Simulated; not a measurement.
**Hf on the In site (Hf_In) (bixbyite In2O3 host)**

These are PBE, PAW (plane waves to 420 eV) values and carry that method's errors. Cell: 80 sites, 1×1×1 repeats of a cell of 80 atoms; final energies on a 2×2×2 Γ-centred mesh. Site at the start: the In site of twofold (C2) symmetry, not the one with inversion symmetry. Charged cells carry a point-charge image correction with potential alignment at far atoms. Dielectric constants: PBE linear response of the host. Host gap at this level: 0.94 eV. These values are not converged in cell size to better than tenths of an eV. PBE underestimates the host's gap, which shifts levels and can delocalise carriers. Spin–orbit coupling is left out, which matters for these heavy elements. Each state is the lowest found from its start.

Formation energies E_f are given with the Fermi level at the valence-band maximum. Chemical conditions: In-rich (Δμ(In) = 0.00 eV, Δμ(Hf) = -5.20 eV, bounded by monoclinic HfO2; only phases computed here count, gases as isolated molecules at 0 K); O-rich (Δμ(In) = -3.89 eV, Δμ(Hf) = -10.38 eV, bounded by monoclinic HfO2; only phases computed here count, gases as isolated molecules at 0 K). Reference phases: Hf: hcp Hf, In: tetragonal indium.

Charges with a result: +1, 0, −1. Others weren't obtained, and one of them could lie lower, also by skipping a charge.

```json
[
 {"charge": "+1", "moment (μB)": "not spin-polarised", "point group": "C2", "largest move off a lattice site (Å)": "0.14", "image correction with alignment (eV)": "0.30", "E_f, In-rich (eV)": "-1.71", "E_f, O-rich (eV)": "-0.41"},
 {"charge": "0*", "moment (μB)": "quenched", "point group": "C2", "largest move off a lattice site (Å)": "0.14", "image correction with alignment (eV)": "–", "E_f, In-rich (eV)": "–", "E_f, O-rich (eV)": "–"},
 {"charge": "−1†", "moment (μB)": "not spin-polarised", "point group": "–", "largest move off a lattice site (Å)": "0.15", "image correction with alignment (eV)": "-0.10", "E_f, In-rich (eV)": "–", "E_f, O-rich (eV)": "–"}
]
```

* At this level the carrier isn't localised at the defect: at charge 0 electrons occupy the conduction band. Such a state is shallow or no state of the defect, and this cell gives it no level.

† Not settled in this cell, so no level is given: charge −1: carriers not clearly localised, level within 0.1 eV of a band edge or past it.

Point groups are those of the whole cell at tolerances of 0.03 and 0.1 Å ("near" where only the looser one holds); none is given for unsettled states.

Starting moments that weren't kept: charge 0 began with 1 μB and ended with 0.0.

Flagged in the runs: a doubtful potential alignment, a host whose relaxation on this sampling wasn't shown to rest, host ions not shown at rest.

All states together cost about 100 core-minutes (a rough figure).
